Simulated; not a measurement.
Band offset of ZnS/CdS (11-20) on CdS by the potential line-up, from a (11-20) superlattice of 4 layers of ZnS and 4 of CdS (both in the wurtzite type), in-plane lattice that of CdS, which stretches ZnS strongly (its bulk edges below are for the same strained state, not for relaxed ZnS); the cell holds Zn8S16Cd8 (ZnS held in this type, which need not be the stable form). Offsets are the edge of CdS less that of ZnS.

Values marked by level come from PBE (plane waves to 420 eV, PAW); r2SCAN (plane waves to 500 eV, PAW); HSE06 (plane waves to 420 eV, PAW). Geometries and values that name no level are of the first. Scalar-relativistic, without spin–orbit coupling; PBE gaps are too small against experiment. Its k-point mesh 4×4×2, Fermi–Dirac width 0.01 eV. HSE06 ran on meshes of its own (3×3×6, 3×3×5); its edges and gaps are taken over the mesh and over extra points off it, mostly where PBE has its edges.

| quantity (eV) | ZnS | CdS |
|---|---|---|
| valence edge over the bulk's mean potential (HSE06) | 0.876 | 0.252 |
| conduction edge over the same (HSE06) | 2.970 | 2.374 |

In the superlattice the mean electrostatic potential energy in CdS lies +0.421 eV against that in ZnS (PBE).

Question: Work out the offsets and the type of alignment.

Answer: Valence: 0.252 − (0.876) + (+0.421) = -0.203 eV. Conduction: 2.374 − (2.970) + (+0.421) = -0.175 eV. The junction is type II (staggered).
